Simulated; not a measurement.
Take MoSi2 (space group I4/mmm, No. 139; a = 3.1901 Å, c = 7.8220 Å; relaxed with 0.1 eV smearing) as the base.

All numbers come from DFT with PBEsol, PAW potentials and a 420 eV plane-wave cutoff, spin-orbit coupling left out.

Base values:

```
Quantity   Result
--------  -------
Band gap     zero
Pressure  0.0 GPa
```

Perturbation: every lattice vector is stretched by 1.50 %, atoms relaxed at fixed cell.

Q: Predict the new energy relative to the base.

A: The energy grows by 17 meV/atom.

Q: How does this affect the band gap?

A: The band gap remains zero.

Q: Estimate the effect on the pressure.

A: The pressure (mean of the normal stresses, compression positive) goes from zero to -8.9 GPa.

The cells carry an imposed strain or load. No phonon test of stability was made. The final runs are not spin-polarised.
